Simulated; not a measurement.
Consider Se (space group P3_121, No. 152; made of chains).

```xyz
3
Lattice="4.5057 0.0000 0.0000 -2.2528 3.9020 0.0000 0.0000 0.0000 4.9913" Properties=species:S:1:pos:R:3 pbc="T T T"
Se     0.9781     0.0000     4.1594
Se    -0.4891     0.8471     0.8319
Se     1.7638     3.0550     2.4956
```

The other end (x = 1) is Te (space group P3_121, No. 152; made of chains): 36.43 Å³/atom, gap 0.54 eV.

Computed with r2SCAN, no SOC.

Before the change:

Shortest interatomic distance: 2.375 Å
Band gap: 1.33 eV

Modification: a fraction x = 0.333 of the Se sites is given to Te, ordered in a cell of 6 atoms (starting symmetry C2) and fully relaxed.

Tabulated Pauling electronegativity and covalent radius: Se 2.55, 1.20 Å; Te 2.10, 1.38 Å.

Starting cell:

```yaml
crystal:
  lattice:
    - [-2.31267, -4.00567, 0.00000]
    - [-2.31267, 4.00567, 0.00000]
    - [0.00000, 0.00000, -10.24769]
  atoms:
    - { symbol: Se, position: [0.78291, 0.78291, 0.58333] }
    - { symbol: Se, position: [0.78291, 0.78291, 0.08333] }
    - { symbol: Te, position: [0.00000, 0.21709, 0.91667] }
    - { symbol: Se, position: [0.00000, 0.21709, 0.41667] }
    - { symbol: Se, position: [0.21709, 0.00000, 0.75000] }
    - { symbol: Te, position: [0.21709, 0.00000, 0.25000] }
```

**Question.** Predict the new shortest interatomic distance, gap character and band gap.

**Answer.** The shortest interatomic distance rises by 0.010 Å to 2.385 Å; the gap character (in this cell's own zone, which can be folded) is indirect, Y₂ → C₂; the band gap shrinks by 0.293 eV to 1.03 eV.

These are small ordered cells, not random alloys; other orderings at the same x differ. Spin-orbit coupling, missing from the scalar runs, can matter with Te. Whether these cells are dynamically stable was not tested. No dispersion term is included, though the crystal is made of layers, chains or molecules, so its spacings can come out too wide. Labels are those of the standard path for the cell's own space group.
